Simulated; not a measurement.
Results of r²SCAN (PAW) for rock-salt LaS.

Excerpt of the program's output:

```
Crystal: 2 atoms, lattice volume = 51.051 Å³
Basis set: ecut = 560 eV, 1471 PW (Γ), exchange–correlation on 108×108×108 points (27 copies of the dense FFT grid, shifted against one another)
Bands: 13, of which v1, the nominal top of the filled ones, is band 9 counted from 1 (8 counted from 0)
Symmetry: 48 space group operations
Space group: Fm-3m (ITA 225), of the structure as read, at distance tolerance 3.7e-5 Å
k-points: 145 of 4096
Functional: x = r2scan, c = r2scan; τ floored in thin density (d = 2e-4 eV/Å³)
SCF iter   1: F=—  HF=-7175.323123 eV  |F-HF|=—  |Δ(HF+E_count)|=         —  Δρ=8.83e-3  dr2=4.90e-2  dr2_τ=9.00e-3
SCF iter   2: F=—  HF=-7175.373402 eV  |F-HF|=—  |Δ(HF+E_count)|=   5.03e-2  Δρ=4.59e-3  dr2=1.44e-2  dr2_τ=4.25e-4
  ...
SCF iter   7: F=—  HF=-7175.369601 eV  |F-HF|=—  |Δ(HF+E_count)|=   4.59e-7  Δρ=1.81e-6  dr2=1.90e-9  dr2_τ=1.40e-10
SCF iter   8: F=-7175.369601 eV  HF=-7175.369601 eV  |F-HF|=5.00e-11  |Δ(HF+E_count)|=  6.18e-10  Δρ=2.90e-7  dr2=6.00e-11  dr2_τ=1.67e-12
SCF 1 converged in 8 iterations: F = -7175.369601 eV  dr2 = 6.00e-11
SCF converged after 8 iterations
Free energy (F): -7175.369601 eV
Internal energy: -7175.360761 eV  (E = F + TS)
E sigma→0 (E₀):  -7175.365181 eV
Fermi energy:    11.769280 eV
--- Forces (eV/Å), atoms counted from 1 ---
  atom   1  La    -0.00000000     0.00000000    -0.00000000
  atom   2  S      0.00000000     0.00000000     0.00000000
--- Stress (GPa, compression-positive) ---
        0.000004      -0.000000       0.000000
        0.000000       0.000004      -0.000000
        0.000000      -0.000000       0.000004
  P = ⅓ Tr σ = 0.0000 GPa (0.000 kbar)
```

Write an input file that produces this run.

Several could match; the one computed here: 
Input:
```yaml
crystal:
  lattice:
    - [0.0, 2.9443726335, 2.9443726335]
    - [2.9443726335, 0.0, 2.9443726335]
    - [2.9443726335, 2.9443726335, 0.0]
  atoms:
    - { symbol: La, position: [0.0, 0.0, 0.0] }
    - { symbol: S, position: [0.5, 0.5, 0.5] }
basis:
  ecutwfc: 560
  ecutrho_ratio: 4
  xc_grid: 3
kpoints:
  mp_grid: { grid: [16, 16, 16] }
hamiltonian:
  xc: r2scan
  dispersion: none
  pseudopotentials: { kind: paw }
scf:
  occupations: { method: fermi_dirac, width: 0.05 }
  convergence: { dr2_threshold: 0.0000000002 }
output:
  forces: true
  stress: true
  eigenvalues: true
```

The PAW data were made under PBE.

Note: the relaxation could not lower the start's symmetry, so the cell can be a saddle point above a distorted one.

Computing time: roughly 20 core-seconds.

The program is an electronic-structure code.
